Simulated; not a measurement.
**CdI2 (P6₃mc, No. 186, 6 atoms in the cell; start mp-28248; the layered 4H polytype, a known phase of CdI2): equilibrium lattice constant a by level of theory**

No measured value is used here.

| level (code) | value (Å) |
|---|---|
| LDA | 4.164 |
| PBE | 4.330 |
| PBEsol | 4.221 |
| PBE-D3(BJ) | 4.242 |
| PBE-D4 | 4.239 |

LDA, PBE, PBEsol, PBE-D3(BJ), PBE-D4: the relaxation could not lower the start's symmetry, so the cell can be a saddle point above a distorted one. The program's density-functional and Hartree–Fock values are scalar-relativistic unless marked +SOC, with PAW data made under PBE.

A start named mp-… is a Materials Project structure, which need not be a measured phase.

The program is an electronic-structure code.
